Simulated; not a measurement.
Cost and result by functional for the surface energy of the (110) surface of rock-salt NbN (a high-symmetry phase, unstable at 0 K and held by its symmetry) in its 1x1 cell (cut with top plane N + Nb, bottom plane N + Nb), outermost plane spacing 1.56 Å in the ideal cut, in the program (plane waves, PAW). Single points on the PBE structure, on one kind of machine; costs are rough ratios of the slab run's core time (references not counted) to the cheapest single point. r2SCAN's cost holds its higher cutoff (500 against 420 eV). Differences are taken against r2SCAN for comparison alone: no measured value is at hand, so the table doesn't rank accuracy.

Slab: 16 atoms, N8Nb8, 10.9 Å thick at the start; k 12x9x1, smearing 0.1 eV, dipole-corrected; all atoms relaxed; symmetry of the start imposed; no spin, no spin-orbit, no U. These notes are the PBE run's.

| functional | relative cost | surface energy (J/m²) | less r2SCAN (J/m²) |
|---|---|---|---|
| RPBE | 1 | 1.70 | -0.50 |
| LDA | 2 | 2.67 | 0.47 |
| PBEsol | 2 | 2.42 | 0.22 |
| r2SCAN | 2 | 2.20 | 0.00 |
| PBE (the relaxed run's value) | – | 2.00 | -0.20 |

The values span 0.96 J/m², while the single points' costs differ by a factor of roughly 2. That is within the scatter of such timings, so it doesn't rank the functionals by cost: LDA and GGAs cost about the same per step at equal cutoff and k-mesh. Differences are of unrounded values.

The program is a quantum-chemistry and plane-wave code.
